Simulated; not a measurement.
**(MgS)8/(ZnSe)7 zinc blende (111) superlattice on MgS (MgS held in this type, which need not be the stable form)**

A (111) superlattice of 8 double layers of MgS and 7 of ZnSe (both in the zinc blende type), in-plane lattice that of MgS; the cell holds Mg8S8Zn7Se7 (MgS held in this type, which need not be the stable form). Offsets are the edge of ZnSe less that of MgS.

Methods: PBE (plane waves to 420 eV, PAW); r2SCAN (plane waves to 500 eV, PAW); HSE06 (plane waves to 420 eV, PAW). Geometries and values that name no level are of the first. Spin–orbit coupling is left out; PBE gaps are too small against experiment. Its k-point mesh 9×9×1, Fermi–Dirac width 0.01 eV. HSE06 ran on meshes of its own (6×6×2); its edges and gaps are taken over the mesh and over extra points off it, mostly where PBE has its edges.

The period comes out as 49.60 Å. The in-plane lattice vector is 4.029 Å. The strain of bulk ZnSe held on this lattice, in plane and along the normal is -0.61 %, then +0.38 % and the PBE gap of the superlattice over the mesh and listed points off it is 1.34 eV. The r2SCAN gap of the superlattice over the mesh and listed points off it is 1.88 eV and the valence offset, ZnSe less MgS (PBE) is +1.36 eV. The valence offset, ZnSe less MgS (HSE06 edges on the PBE line-up) comes out as +1.46 eV.

```yaml
crystal:
  lattice:
    - [4.02918, 0.00000, 0.00000]
    - [-2.01459, 3.48937, 0.00000]
    - [0.00000, 0.00000, 49.59804]
  atoms:
    - { symbol: Mg, position: [0.00000, 0.00000, 0.00127] }
    - { symbol: S, position: [0.00000, 0.00000, 0.05104] }
    - { symbol: Mg, position: [0.33333, 0.66667, 0.06756] }
    - { symbol: S, position: [0.33333, 0.66667, 0.11728] }
    - { symbol: Mg, position: [0.66667, 0.33333, 0.13383] }
    - { symbol: S, position: [0.66667, 0.33333, 0.18357] }
    - { symbol: Mg, position: [0.00000, 0.00000, 0.20012] }
    - { symbol: S, position: [0.00000, 0.00000, 0.24987] }
    - { symbol: Mg, position: [0.33333, 0.66667, 0.26643] }
    - { symbol: S, position: [0.33333, 0.66667, 0.31618] }
    - { symbol: Mg, position: [0.66667, 0.33333, 0.33275] }
    - { symbol: S, position: [0.66667, 0.33333, 0.38252] }
    - { symbol: Mg, position: [0.00000, 0.00000, 0.39910] }
    - { symbol: S, position: [0.00000, 0.00000, 0.44888] }
    - { symbol: Mg, position: [0.33333, 0.66667, 0.46540] }
    - { symbol: S, position: [0.33333, 0.66667, 0.51528] }
    - { symbol: Zn, position: [0.66667, 0.33333, 0.52953] }
    - { symbol: Se, position: [0.66667, 0.33333, 0.57956] }
    - { symbol: Zn, position: [0.00000, 0.00000, 0.59645] }
    - { symbol: Se, position: [0.00000, 0.00000, 0.64649] }
    - { symbol: Zn, position: [0.33333, 0.66667, 0.66342] }
    - { symbol: Se, position: [0.33333, 0.66667, 0.71346] }
    - { symbol: Zn, position: [0.66667, 0.33333, 0.73041] }
    - { symbol: Se, position: [0.66667, 0.33333, 0.78045] }
    - { symbol: Zn, position: [0.00000, 0.00000, 0.79740] }
    - { symbol: Se, position: [0.00000, 0.00000, 0.84743] }
    - { symbol: Zn, position: [0.33333, 0.66667, 0.86439] }
    - { symbol: Se, position: [0.33333, 0.66667, 0.91441] }
    - { symbol: Zn, position: [0.66667, 0.33333, 0.93133] }
    - { symbol: Se, position: [0.66667, 0.33333, 0.98128] }
```
